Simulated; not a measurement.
Starting geometry of a relaxation of a model of amorphous Al48O36N24, as a machine-learned potential (CHGNet) and a short ab initio anneal left it, thermal displacements included (the thermostat lags, so the frame can be far hotter than the set 300 K). It is a model cell: composition and starting density were chosen by hand, and all elements were melted together.

```
CELL_PARAMETERS angstrom
     10.50681     0.00000     0.00000
      0.00000    10.50681     0.00000
      0.00000     0.00000    10.50681
ATOMIC_POSITIONS crystal
  Al 0.10837 0.90411 0.60244
  Al 0.32671 0.32154 0.18687
  Al 0.81189 0.02072 0.25874
  Al 0.27945 0.75060 0.74566
  Al 0.60693 0.39821 0.68004
  Al 0.02369 0.77514 0.84656
  Al 0.73936 0.77506 0.21652
  Al 0.53801 0.57548 0.09259
  Al 0.89823 0.92235 0.98058
  Al 0.62968 0.22267 0.23580
  Al 0.46049 0.79773 0.90647
  Al 0.17583 0.19354 0.46677
  Al 0.63878 0.28843 0.95987
  Al 0.93515 0.11631 0.51919
  Al 0.56018 0.44144 0.42045
  Al 0.63849 0.99354 0.07490
  Al 0.90678 0.18185 0.06733
  Al 0.25049 0.56971 0.99519
  Al 0.07623 0.62675 0.55552
  Al 0.75718 0.47876 0.19876
  Al 0.45115 0.92794 0.59527
  Al 0.12155 0.30999 0.95889
  Al 0.06872 0.06960 0.82706
  Al 0.52069 0.66805 0.63030
  Al 0.28522 0.41467 0.47029
  Al 0.94283 0.36944 0.57619
  Al 0.32797 0.68707 0.47568
  Al 0.76322 0.61098 0.60543
  Al 0.37357 0.36255 0.88639
  Al 0.31245 0.12298 0.97392
  Al 0.96548 0.60604 0.13580
  Al 0.29242 0.54531 0.24206
  Al 0.20737 0.82354 0.09150
  Al 0.27816 0.95567 0.39064
  Al 0.50116 0.69212 0.31375
  Al 0.05363 0.79641 0.33133
  Al 0.78859 0.18304 0.77892
  Al 0.85977 0.44589 0.87190
  Al 0.13151 0.06398 0.18853
  Al 0.66813 0.15583 0.51675
  Al 0.41968 0.18063 0.56990
  Al 0.59591 0.93130 0.39970
  Al 0.73111 0.67735 0.90203
  Al 0.73491 0.89642 0.70060
  Al 0.02200 0.33551 0.28918
  Al 0.12941 0.49723 0.74022
  Al 0.53510 0.07875 0.83405
  Al 0.87293 0.85947 0.49142
  O  0.84764 0.58267 0.01520
  O  0.99594 0.18855 0.22055
  O  0.74691 0.84489 0.36801
  O  0.93947 0.99342 0.36023
  O  0.25033 0.12940 0.31489
  O  0.18454 0.64809 0.39192
  O  0.42635 0.04050 0.46912
  O  0.23974 0.00086 0.07295
  O  0.04078 0.79231 0.01890
  O  0.16185 0.48596 0.57088
  O  0.97520 0.41936 0.73435
  O  0.57737 0.70383 0.98845
  O  0.90661 0.54413 0.53114
  O  0.57371 0.88032 0.23997
  O  0.63978 0.98497 0.56790
  O  0.93066 0.73849 0.23961
  O  0.73642 0.77399 0.58480
  O  0.79829 0.22034 0.58461
  O  0.37279 0.69357 0.20580
  O  0.68989 0.38977 0.32632
  O  0.91786 0.49083 0.24306
  O  0.28748 0.26798 0.55151
  O  0.77475 0.58285 0.77807
  O  0.34537 0.63188 0.63783
  O  0.48357 0.96572 0.97252
  O  0.11815 0.91107 0.78199
  O  0.96007 0.14896 0.74198
  O  0.64034 0.41902 0.07187
  O  0.47352 0.27751 0.23193
  O  0.48625 0.42789 0.78805
  O  0.43576 0.07250 0.69102
  O  0.23656 0.25575 0.07071
  O  0.19999 0.18285 0.85130
  O  0.11004 0.06267 0.54672
  O  0.14473 0.58362 0.12224
  O  0.88949 0.97548 0.60384
  N  0.16622 0.89183 0.25527
  N  0.94846 0.32366 0.99434
  N  0.72039 0.16858 0.08512
  N  0.21848 0.39407 0.31157
  N  0.68941 0.10902 0.35130
  N  0.72036 0.34413 0.81441
  N  0.55640 0.28433 0.54798
  N  0.63751 0.63489 0.21281
  N  0.78377 0.91377 0.11826
  N  0.70306 0.04007 0.82803
  N  0.41238 0.51987 0.39962
  N  0.38280 0.48514 0.09766
  N  0.01969 0.78501 0.50270
  N  0.84560 0.81649 0.84003
  N  0.48173 0.78061 0.46218
  N  0.29334 0.73219 0.93690
  N  0.11973 0.66524 0.74654
  N  0.46491 0.21240 0.93101
  N  0.20774 0.44137 0.88183
  N  0.26317 0.86744 0.55411
  N  0.61544 0.54324 0.57495
  N  0.99298 0.05744 0.99006
  N  0.48747 0.80726 0.73129
  N  0.01730 0.27350 0.44717
```

These are PBE, scalar-relativistic without spin-orbit coupling (plane waves to 420 eV, PAW) values and carry that method's errors. Sampling: the zone centre alone; Fermi-Dirac width 0.02 eV; no spin polarisation. The cell may change its volume and shape.

Bonds are counted up to Al-Al 2.66 Å, Al-O 2.22 Å, Al-N 2.30 Å, O-O 1.58 Å, O-N 1.64 Å, N-N 1.70 Å. Two cations that share two anions don't count as bonded, nor two that share one unless they lie closer than Al-Al 2.59 Å.

Problem. What does the relaxation do?

Solution. The energy falls by 173 meV/atom in 46 steps, and the largest force component goes from 3.36 to 0.019 eV/Å. The run converged. The volume changes by +4.2 %, to 1208.6 Å³ (the energy change holds a step of up to some meV/atom where a fresh plane-wave basis is taken at the new cell). Stress components of up to 0.1 GPa stay. Mean coordination at one set of cut-offs (metal atoms count anions alone where O, N, F or Cl are present): Al 4.19 to 4.29, O 2.94 to 3.11, N 3.96 to 3.92.

Problem. Which 6 atoms move most, and how (Å, apart from the cell's own change and a common shift)?

Solution. 
```
atom     dx     dy     dz
----  -----  -----  -----
N96    1.05   0.37  -1.68
Al8    0.85   0.01  -0.79
O78   -0.53  -0.75  -0.70
Al2   -0.11  -0.53   0.98
N88   -0.95  -0.11   0.52
N95   -0.42  -0.93  -0.39
```
